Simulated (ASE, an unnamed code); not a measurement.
One thermal frame of Li3OCl (antiperovskite; a metastable compound), cell Li24Cl8O8, with the crystal as the starting point [in the CHGNet run: it stayed crystalline; mean temperature 308 K (target 300 K); density 1.93 g/cm³, volume +4 % from the start crystal's], 300 K, computed in the unnamed code (plane waves, PAW) at several levels on the same positions and k-sampling (Γ only); no spin polarisation or spin-orbit coupling.

Warnings of the HSE06 run: stress exchange threshold loose, stress scf threshold loose. Warnings of the PBE0 run: stress exchange threshold loose, stress scf threshold loose. 

The frame comes from MD with CHGNet (ASE). The base level is PBE (cutoff 420 eV), whose static pressure on this k-sampling is -0.8 GPa. On the run's last frame a denser k-mesh moved the forces by 0.026 eV/Å rms, the static pressure by -0.69 GPa and the free energy by -23 meV/atom, which is about how far such values are converged. CHGNet's forces on these frames are only 0.80 times the DFT ones, so the atoms are displaced more than DFT's own dynamics would at this temperature. That check is the base level's; hybrids converge more slowly with the size of the cell. Differences between levels on one k-sampling err less than the absolute values. Cutoffs of the other levels: 500 eV for r2SCAN, the files' default (420 eV for most) otherwise. Volume per atom 12.44 Å³.

```tsv
level	static pressure less the base's (GPa)	rms force change from the base (eV/Å)	gap at the supercell's Γ (eV)	cost
PBE	0	0	(not given)	(base)
r2SCAN	___	0.02	4.89	very roughly 30 core-seconds
HSE06	___	0.02	___	about 50 core-seconds (a rough figure)
PBEsol	___	0.01	(not given)	very roughly 4 core-seconds
LDA	___	___	(not given)	around 4 core-seconds (rough)
PBE0	___	0.02	___	very roughly 50 core-seconds
```

Question: Fill in the missing entries.

Answer: 
- r2SCAN, static pressure less the base's (GPa): -1.4
- HSE06, static pressure less the base's (GPa): -1.5
- HSE06, gap at the supercell's Γ (eV): 5.70
- PBEsol, static pressure less the base's (GPa): -1.6
- LDA, static pressure less the base's (GPa): -4.2
- LDA, rms force change from the base (eV/Å): 0.04
- PBE0, static pressure less the base's (GPa): -1.6
- PBE0, gap at the supercell's Γ (eV): 6.44

The unnamed code is a quantum-chemistry and plane-wave program.
